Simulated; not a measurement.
Defect: interstitial Li in ScF3 (R-3c), charge state +1. The step: one Li atom jumps by itself; the atom moves 2.92 Å along (-0.51, 0.00, 0.00) of the unit cell; the moving atom starts with neighbours 4 F at 1.88 Å and ends with 4 F at 1.88 Å. A PBE band (plane-wave PAW, the Γ point alone, 96 host sites, 75 SCF runs with any check of the saddle's order, static, no finite-size correction) gives a forward barrier of 0.20 eV. The program found a first-order saddle point. The charge state is imposed; whether it is stable for some Fermi level was not computed. Sites that were not tried may lie lower.

Single points at the band's start and saddle point can refine it. Rough cost of one point, in units of the band's mean SCF on the same machine:

| Level | Cost of one point |
|---|---|
| PBE, a 2×2×2 k-point mesh shifted by half a step along c | about 8 |
| r2SCAN at 500 eV, the Γ point alone | about 2 |

**Question.** Which of these move the barrier by more than 0.1 eV, and how far does each move it?

**Answer.** Not one does. PBE, a 2×2×2 k-point mesh shifted by half a step along c: 0.00 eV; r2SCAN at 500 eV, the Γ point alone: +0.07 eV. Each functional is compared with PBE at the same k-points.

The program is a quantum-chemistry and plane-wave code.
